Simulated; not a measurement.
The starting structures come from a database of crystals and need not be the phases stable at ambient conditions.

## Evanescent states of ScF3 (R32, not sure to be the ambient phase, 4 atoms a cell, 16.5 Å³ an atom) along the normal of (001)

Computed with r2SCAN (plane waves, PAW).

No gap correction and no spin-orbit coupling.

Energies count from the valence-band top; κ is the least over a 6×6 mesh across the current.

```json
[
 {"E (eV)": "0.15", "κ (1/Å)": "0.336", "where": "Γ"},
 {"E (eV)": "0.47", "κ (1/Å)": "0.466", "where": "Γ"},
 {"E (eV)": "0.78", "κ (1/Å)": "0.515", "where": "Γ"},
 {"E (eV)": "1.08", "κ (1/Å)": "0.553", "where": "Γ"},
 {"E (eV)": "1.40", "κ (1/Å)": "0.582", "where": "Γ"},
 {"E (eV)": "1.71", "κ (1/Å)": "…", "where": "Γ"},
 {"E (eV)": "2.02", "κ (1/Å)": "…", "where": "Γ"},
 {"E (eV)": "2.33", "κ (1/Å)": "…", "where": "Γ"},
 {"E (eV)": "2.63", "κ (1/Å)": "…", "where": "Γ"},
 {"E (eV)": "2.94", "κ (1/Å)": "…", "where": "Γ"},
 {"E (eV)": "3.25", "κ (1/Å)": "…", "where": "Γ"},
 {"E (eV)": "3.56", "κ (1/Å)": "…", "where": "Γ"},
 {"E (eV)": "3.88", "κ (1/Å)": "…", "where": "Γ"},
 {"E (eV)": "4.18", "κ (1/Å)": "…", "where": "Γ"},
 {"E (eV)": "4.50", "κ (1/Å)": "…", "where": "Γ"},
 {"E (eV)": "4.80", "κ (1/Å)": "…", "where": "Γ"},
 {"E (eV)": "5.12", "κ (1/Å)": "…", "where": "Γ"},
 {"E (eV)": "5.42", "κ (1/Å)": "0.583", "where": "Γ"},
 {"E (eV)": "5.74", "κ (1/Å)": "0.555", "where": "Γ"},
 {"E (eV)": "6.04", "κ (1/Å)": "0.517", "where": "Γ"},
 {"E (eV)": "6.36", "κ (1/Å)": "0.455", "where": "Γ"},
 {"E (eV)": "6.67", "κ (1/Å)": "0.331", "where": "Γ"}
]
```

Task: Complete the blanks.

Result: 
- 1.71, κ (1/Å): 0.605
- 2.02, κ (1/Å): 0.623
- 2.33, κ (1/Å): 0.636
- 2.63, κ (1/Å): 0.645
- 2.94, κ (1/Å): 0.651
- 3.25, κ (1/Å): 0.653
- 3.56, κ (1/Å): 0.653
- 3.88, κ (1/Å): 0.649
- 4.18, κ (1/Å): 0.642
- 4.50, κ (1/Å): 0.633
- 4.80, κ (1/Å): 0.620
- 5.12, κ (1/Å): 0.603
